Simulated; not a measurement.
# Response to strain in InPd

Take InPd in the CsCl type structure (space group Pm-3m, No. 221; a = 3.306 Å; relaxed with 0.1 eV smearing) as the base. Axes: x, y, z lie along the cube axes.

Strains are applied to the cell and any free atomic positions relax.

Computed with PBE, PAW, 420 eV (no SOC).

Notes on the quantities. energy relative to the base: free energy F.

```csv
uniaxial strain ε_zz (%),energy relative to the base (meV/atom)
-3,7.0
-2.5,4.8
-2,?
-1.5,1.7
-1,0.7
-0.5,0.2
0,0.0
```

Fit ΔE = Aε² + Bε³ (ε in %) to the rows shown and predict the withheld row.

Least squares on the printed values gives A = 0.717 and B = -0.020 meV/atom (largest residual 0.0 meV/atom); this predicts 3.0 meV/atom, and the run gives 3.0 meV/atom, in agreement.

Whether these cells are dynamically stable was not tested. All final runs are without spin polarisation.
